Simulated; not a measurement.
## Pressure series in ZrO2

The parent structure is ZrO$_{2}$ (space group P4_2/nmc, No. 137; a = 3.621 Å, c = 5.284 Å).

Cell and atoms are relaxed at each pressure.

The values are results of DFT with PBE, PAW potentials and a 420 eV plane-wave cutoff, no spin-orbit coupling, earlier PAW set, not measurements.

| case | c/a ratio | electron mass | density |
|---|---|---|---|
| base | 1.459 | 2.3 mₑ along c, 0.61 mₑ across (at Γ) | 5.91 g/cm³ |
| pressure −2 GPa | 1.465 | 2.4 mₑ along c, 0.62 mₑ across (at Γ) | 5.83 g/cm³ |
| pressure −1 GPa | 1.462 | 2.3 mₑ along c, 0.62 mₑ across (at Γ) | 5.87 g/cm³ |
| pressure 0.9 GPa | 1.457 | 2.3 mₑ along c, 0.61 mₑ across (at Γ) | 5.94 g/cm³ |
| pressure 2.1 GPa | 1.454 | 2.3 mₑ along c, 0.61 mₑ across (at Γ) | 5.98 g/cm³ |
| pressure 4.5 GPa | 1.449 | 2.2 mₑ along c, 0.60 mₑ across (at Γ) | 6.07 g/cm³ |
| pressure 9 GPa | 1.441 | 2.1 mₑ along c, 0.59 mₑ across (at Γ) | 6.21 g/cm³ |
| pressure 15 GPa | 1.434 | 2.1 mₑ along c, 0.57 mₑ across (at Γ) | 6.38 g/cm³ |
| pressure 22.5 GPa | 1.427 | 2.0 mₑ along c, 0.56 mₑ across (at Γ) | 6.56 g/cm³ |
| pressure 30 GPa | 1.422 | 1.9 mₑ along c, 0.54 mₑ across (at Γ) | 6.74 g/cm³ |

The levels and masses belong to the bands next to the band gap. Load acts through the strain it causes; cell and atoms are relaxed under it. Masses are band curvatures over ±0.01 Å⁻¹ around the edge. Stability against distortions was not tested. No other phases were tried under pressure. This is not the structure that ZrO2 has at room temperature and ambient pressure.
